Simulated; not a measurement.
Base system: Pd in the fcc (Cu type) structure (space group Fm-3m, No. 225; a = 3.945 Å; relaxed with 0.1 eV smearing). Axes: x, y, z lie along the cube axes.

Method: PBE, no spin-orbit coupling, earlier PAW set.

Now apply this change: uniaxial strain ε_xx = −2.50 %, all other strain components held at zero, atoms relaxed at fixed cell.

Task: Predict the stress tensor and what it implies for the stiffness.

Result: Stress of the strained cell less that of the base (GPa, compression positive):
```
    5.5     0.0     0.0
    0.0     4.1     0.0
    0.0     0.0     4.1
```

Then −Δσ_ii/ε with ε = -0.0250 gives secant stiffness values (nonlinear terms included at this strain): C11 ≈ 219 GPa, C12 ≈ 164 GPa and C13 ≈ 164 GPa.

As a check, the harmonic strain energy −½ V₀ Δσ:ε is 6.6 meV/atom; the computed energy rise is 6.4 meV/atom.

No phonon test of stability was made. The final runs are not spin-polarised.
